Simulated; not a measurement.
Consider this model of amorphous C60B6.

```xyz
66
Lattice="8.1450 0.0000 0.0000 0.0000 8.1450 0.0000 0.0000 0.0000 8.1450" Properties=species:S:1:pos:R:3 pbc="T T T"
C      6.7962     2.1167     5.8301
C      6.3831     4.5154     5.2786
C      2.0053     5.6838     7.5268
C      1.8888     6.4450     4.3892
C      0.8950     4.1863     1.4364
C      6.0272     7.4430     2.7977
C      3.2029     6.5328     8.0382
C      6.4292     3.4398     6.2058
C      4.7219     6.9304     3.4335
C      4.4578     7.1062     7.2215
C      3.4111     3.3635     3.0632
C      2.6880     3.3251     7.7240
C      7.5199     4.2143     1.5127
C      2.5321     2.7554     5.1407
C      7.3690     1.9206     4.5706
C      2.3327     4.1422     5.4814
C      4.8648     6.6256     4.9109
C      7.2193     6.7037     2.5244
C      2.1096     7.4784     3.2329
C      2.0457     0.9591     0.1528
C      7.7943     6.7811     7.3020
C      2.4470     2.5922     3.7361
C      0.0970     7.9593     5.3870
C      1.5375     1.9925     2.9501
C      6.9540     1.3500     1.8929
C      4.7882     0.1283     0.0066
C      6.2183     3.5626     7.6163
C      4.3275     0.9439     2.3957
C      2.5948     7.7395     0.6915
C      6.6511     0.9814     6.7292
C      3.3481     4.7088     3.3364
C      1.0643     6.8800     5.4728
C      6.8210     5.8902     7.7895
C      2.3450     4.3840     6.8610
C      2.4485     5.1416     4.4102
C      8.1235     0.6007     1.5445
C      2.6299     1.9231     7.3380
C      5.6612     5.6939     5.6797
C      0.9996     1.4502     0.9097
C      3.6367     8.1427     3.4908
C      5.5722     2.4559     0.1160
C      7.4906     2.7667     2.1591
C      7.4198     7.9848     6.5269
C      0.8932     2.7035     1.7687
C      6.8151     4.5898     0.2226
C      4.6708     2.9814     1.0806
C      1.6357     6.9590     1.7396
C      4.1695     2.4618     2.2297
C      8.1306     0.7265     4.3864
C      5.7069     1.1467     7.7883
C      0.9515     6.3891     6.7903
C      3.9353     0.2462     1.0850
C      6.8138     4.2644     3.9443
C      5.8527     0.6338     2.4308
C      0.1600     7.3965     1.8515
C      4.1861     7.4608     5.7840
C      5.5831     6.1212     7.0068
C      3.5541     5.5263     1.0259
C      2.7866     1.6334     5.9312
C      7.2429     2.9736     3.6183
B      4.0196     5.7955     2.4924
B      1.0227     0.5783     3.2993
B      3.4274     0.4132     5.1221
B      3.6505     4.0256     0.6025
B      1.8334     5.4288     1.1396
B      7.1725     5.1824     2.7558
```

All values below come from PBE, scalar-relativistic without spin-orbit coupling (plane waves to 420 eV, PAW).

A CHGNet melt-quench gave the starting glass, which DFT then relaxed. It is the lowest in DFT energy of 2 quenches. It is a model cell: composition and starting density were chosen by hand, and all elements were melted together. No dispersion term was used. Its density started from a set value of 2.41 and ended at 2.41 g/cm³. Cooling (nominally 790 K/ps over its main leg) ran many orders faster than in experiment, which tends to leave more defects and strain. A cell of this size samples the disorder only roughly. The volume was held where the preparation left it, at a PBE pressure of 3.0 GPa. Stress components on the final sampling reach 7.5 GPa. On a 2×2×2 Γ-centred mesh force components of up to 0.29 eV/Å stay, since the relaxation ran on one k-point at (1/4, 1/4, 1/4).

Bonds are counted up to C-C 1.80 Å, C-B 1.90 Å, B-B 2.02 Å.

### Question
Give the coordination numbers, mean bond lengths and angles.

### Answer

The mean coordination of C is 3.22 (47 with 3, 13 with 4). The mean coordination of B is 3.17 (5 with 3, 1 with 4) and the mean C-C bond comes out as 1.470 Å (spread 0.074 Å, 87 counted). The mean C-B bond comes out as 1.597 Å (spread 0.076 Å, 19 counted). The bond angle at C is mean 115.8°, spread 11.1° and the bond angle at B is mean 115.9°, spread 14.8°.

### Question
Which atoms depart from the most common coordination of their element?

### Answer
C3 has 4 (C51 1.47 Å, C34 1.50 Å, C7 1.55 Å, B65 1.78 Å); C7 has 4 (C3 1.55 Å, C58 1.56 Å, C29 1.57 Å, C10 1.60 Å); C9 has 4 (C17 1.52 Å, C6 1.54 Å, C40 1.63 Å, B61 1.63 Å); C10 has 4 (C56 1.51 Å, C57 1.51 Å, C26 1.53 Å, C7 1.60 Å); C13 has 4 (C45 1.52 Å, C5 1.52 Å, C42 1.59 Å, B66 1.61 Å); C19 has 4 (C4 1.57 Å, C47 1.65 Å, B62 1.65 Å, C40 1.69 Å); C28 has 4 (C48 1.54 Å, C52 1.54 Å, C54 1.56 Å, C40 1.60 Å); C29 has 4 (C52 1.54 Å, C20 1.57 Å, C7 1.57 Å, C47 1.62 Å); C40 has 4 (C28 1.60 Å, C9 1.63 Å, C19 1.69 Å, B63 1.70 Å); C42 has 4 (C60 1.49 Å, C25 1.54 Å, C13 1.59 Å, C44 1.60 Å); C44 has 4 (C5 1.52 Å, C24 1.52 Å, C39 1.52 Å, C42 1.60 Å); C47 has 4 (C55 1.54 Å, C29 1.62 Å, C19 1.65 Å, B65 1.66 Å); C58 has 4 (C7 1.56 Å, B61 1.56 Å, B64 1.56 Å, B65 1.73 Å); B65 has 4 (C5 1.59 Å, C47 1.66 Å, C58 1.73 Å, C3 1.78 Å).
